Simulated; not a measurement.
A computed series for AgCl: pressure series

Consider AgCl in the rock salt structure (space group Fm-3m, No. 225).

```
CELL_PARAMETERS angstrom
      0.00000     2.77252     2.77252
      2.77252     0.00000     2.77252
      2.77252     2.77252     0.00000
ATOMIC_POSITIONS crystal
  Cl 0.00000 0.00000 0.00000
  Ag 0.50000 0.50000 0.50000
```

Cell and atoms are relaxed at each pressure.

Computed with Kohn–Sham DFT with the r2SCAN functional, run with PAW and 500 eV plane waves, no SOC.

Candidates:
(a) pressure 45 GPa
(b) pressure −2 GPa
(c) pressure 4.2 GPa

For the base:

The smallest direct gap is 3.57 eV.

**Question.** Order them by smallest direct gap, highest first.

**Answer.** (c) pressure 4.2 GPa (3.84 eV), (a) pressure 45 GPa (3.45 eV), (b) pressure −2 GPa (3.42 eV)

Load acts through the strain it causes; cell and atoms are relaxed under it. No phonon test of stability was made. No other phases were tried under pressure.
